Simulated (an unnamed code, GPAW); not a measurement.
An unnamed-code input for a self-consistent single point of MnCl₂ (R-3m, 3 atoms in the cell) (DFT, PBEsol, plane waves, PAW files made with PBE):

Unnamed-code input:
```yaml
crystal:
  lattice:
    - [1.890039, 1.091214, 6.222837]
    - [-1.890039, 1.091214, 6.222837]
    - [0.000000, -2.182429, 6.222837]
  atoms:
    - { symbol: Mn, position: [0.000000, 0.000000, 0.000000], spin: 4.0 }
    - { symbol: Cl, position: [0.742800, 0.742800, 0.742800] }
    - { symbol: Cl, position: [0.257200, 0.257200, 0.257200] }
kpoints:
  mp_grid: { grid: [7, 7, 7] }
hamiltonian:
  xc: pbesol
  pseudopotentials: { paw: { folder: ./paw }, kind: paw }
magnetization:
  spin_polarized: true
scf:
  occupations: { method: fermi_dirac, width: 0.0007 Ry }
output:
  forces: true
  eigenvalues: true
  stress: true
```

**Question.** Translate this input to GPAW.

**Answer.** One input that does it (others would too):

```python
from ase import Atoms
from ase.units import GPa
from gpaw import GPAW

atoms = Atoms(['Mn', 'Cl', 'Cl'],
              cell=[[1.890039, 1.091214, 6.222837],
                    [-1.890039, 1.091214, 6.222837],
                    [0.000000, -2.182429, 6.222837]],
              scaled_positions=[[0.000000, 0.000000, 0.000000],
                                [0.742800, 0.742800, 0.742800],
                                [0.257200, 0.257200, 0.257200]],
              pbc=True)

atoms.set_initial_magnetic_moments([4.0, 0.0, 0.0])

calc = GPAW(spinpol=True,
            mode={'name': 'pw', 'ecut': 800},
            xc='PBEsol',
            kpts=(7, 7, 7),
            occupations={'name': 'fermi-dirac', 'width': 0.01},
            nbands=-6,
            convergence={'density': 1e-05, 'bands': -4},
            symmetry={'symmorphic': False, 'tolerance': 0.0005},
            maxiter=100,
            txt='-')

atoms.calc = calc

energy = atoms.get_potential_energy()
print('Energy (eV):', round(energy, 6))
forces = atoms.get_forces()
print('Forces (eV/Ang):')
print(forces.round(5))
stress = atoms.get_stress()
print('Stress (GPa, Voigt):', (stress / GPa).round(4))
```

Basis settings and potentials, where a program has them, do not carry over. This input uses DFT PBEsol, plane waves, GPAW PAW datasets PBEsol (made by gpaw-setup). The width in Ry is rounded to four decimals.

The starting cell comes from a database of computed structures (which also holds hypothetical and non-ambient phases and stackings), without a prior relaxation at this level. Its lattice was rescaled by a random factor within 2.5 % of one.
